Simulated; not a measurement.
Cell and atoms of amorphous Al₃₂O₄₈:

```
Al2O3
1.0
    9.85133     0.00000     0.00000
    0.00000     9.85133     0.00000
    0.00000     0.00000     9.85133
Al O
32 48
Direct
  0.91237   0.74214   0.69848
  0.20222   0.74443   0.77049
  0.98464   0.16243   0.77927
  0.49390   0.32115   0.48040
  0.79062   0.21242   0.52236
  0.85404   0.89455   0.01212
  0.04952   0.38646   0.23554
  0.72844   0.32918   0.23276
  0.12381   0.38034   0.92890
  0.53581   0.56784   0.37921
  0.35366   0.22900   0.92481
  0.33750   0.91828   0.00526
  0.34503   0.02205   0.41436
  0.06043   0.09635   0.08013
  0.55059   0.84183   0.19115
  0.86672   0.45573   0.71372
  0.92657   0.52026   0.44825
  0.14402   0.95855   0.57275
  0.74581   0.96210   0.72110
  0.06186   0.65569   0.06916
  0.77017   0.04514   0.23404
  0.61265   0.67862   0.70674
  0.22378   0.51323   0.51499
  0.58961   0.25015   0.74086
  0.43288   0.96659   0.73102
  0.78324   0.60461   0.19200
  0.37063   0.48687   0.74593
  0.60419   0.10595   0.99572
  0.27065   0.21565   0.62414
  0.72661   0.78121   0.43713
  0.20865   0.86577   0.24662
  0.62651   0.45088   0.92418
  0.85425   0.10971   0.65904
  0.07822   0.82821   0.66751
  0.16417   0.96651   0.39404
  0.80926   0.84837   0.58145
  0.42450   0.07720   0.00894
  0.39627   0.91146   0.28850
  0.67624   0.94043   0.06874
  0.22690   0.38374   0.63658
  0.33429   0.95295   0.57946
  0.77866   0.61848   0.75109
  0.43684   0.79077   0.06552
  0.60075   0.66549   0.52008
  0.09655   0.47380   0.39105
  0.38811   0.15136   0.75069
  0.98223   0.58551   0.61490
  0.29814   0.41095   0.89230
  0.61537   0.19593   0.56080
  0.84837   0.38182   0.54477
  0.72616   0.36571   0.79523
  0.30909   0.87936   0.83137
  0.87377   0.44049   0.26517
  0.10635   0.67465   0.89832
  0.67304   0.91708   0.32784
  0.28791   0.62932   0.65872
  0.92305   0.98207   0.16176
  0.69828   0.47088   0.08828
  0.95052   0.07453   0.93151
  0.80162   0.18371   0.34905
  0.88294   0.71162   0.08005
  0.18673   0.95976   0.09420
  0.35655   0.19682   0.45746
  0.57800   0.85950   0.71628
  0.84290   0.66230   0.36711
  0.17459   0.20513   0.95756
  0.38097   0.49327   0.42489
  0.07383   0.47173   0.07659
  0.63964   0.08391   0.81728
  0.52072   0.57325   0.82607
  0.52950   0.29202   0.92948
  0.07248   0.21906   0.20846
  0.12083   0.11831   0.65403
  0.48517   0.38088   0.65238
  0.99308   0.34846   0.80604
  0.60969   0.67282   0.25068
  0.68713   0.18467   0.13344
  0.84530   0.85824   0.83437
  0.14812   0.70795   0.21395
  0.60360   0.39636   0.35279
```

Methods: PBE, scalar-relativistic without spin-orbit coupling; r2SCAN, scalar-relativistic without spin-orbit coupling. Neutral PBE cell, which sets geometry, pressure and energy: sampling: a 2×2×2 Γ-centred mesh; Fermi-Dirac width 0.02 eV; no spin polarisation.

Preparation: random packing, a CHGNet melt and quench, and a DFT relaxation. O atoms were pushed apart under 1.9 Å during the dynamics, to hinder bonds among them. The hot cell started wider than the set density and was brought back towards it in steps. It is the lowest in DFT energy of 2 quenches. It is a model cell: composition and starting density were chosen by hand, and all elements were melted together. No dispersion term was used. Its density started from a set value of 2.79 and ended at 2.83 g/cm³. The simulated quench (nominally 83 K/ps over its main leg) is rapid and tends to freeze in more defects than a deposited or slowly cooled glass has. A cell of this size samples the disorder only roughly. The volume was free in the relaxation, at fixed shape.

Task: Give the pressure, the energy against reference phases and the spacing of the highest filled and lowest empty levels.

Result: 
```json
{
  "Pressure on a 2×2×2 Γ-centred mesh": "0.04 GPa",
  "Largest force and stress component on that mesh (the relaxation ran on the zone centre alone)": "0.02 eV/Å and 0.9 GPa",
  "Energy relative to corundum (lowest mix at this level among the phases computed, not always the ambient ones)": "0.149 eV/atom",
  "Level gap on a 2×2×2 Γ-centred mesh (PBE)": "3.15 eV",
  "Level gap at the zone centre (PBE)": "3.14 eV",
  "Level gap at the zone centre (r2SCAN)": "3.69 eV",
  "Distance between the nearest levels spread over more than a fifth of the atoms or a third of the atoms of their main element (six at least) (PBE, zone centre)": "4.14 eV"
}
```

Task: At PBE and the zone centre, how localised are the states just below and above the Fermi level (participation number: the atoms over which a state spreads)?

Result: The highest filled state is spread over 2.2 atoms' worth, largest on O43, with weights by element (charge in smoothed Voronoi cells) O 0.94, Al 0.06. The lowest empty state is spread over 66.2 atoms' worth, largest on Al13, with weights by element (charge in smoothed Voronoi cells) O 0.61, Al 0.39.

At PBE the levels at the filled edge of the gap are localised (band-tail or defect states), and the nearest spread-out levels lie 4.1 eV apart at the zone centre.

Cut-offs for bonds: Al-Al 2.66 Å, Al-O 2.28 Å, O-O 1.58 Å. Two cations that share two anions don't count as bonded, nor two that share one unless they lie closer than Al-Al 2.59 Å.
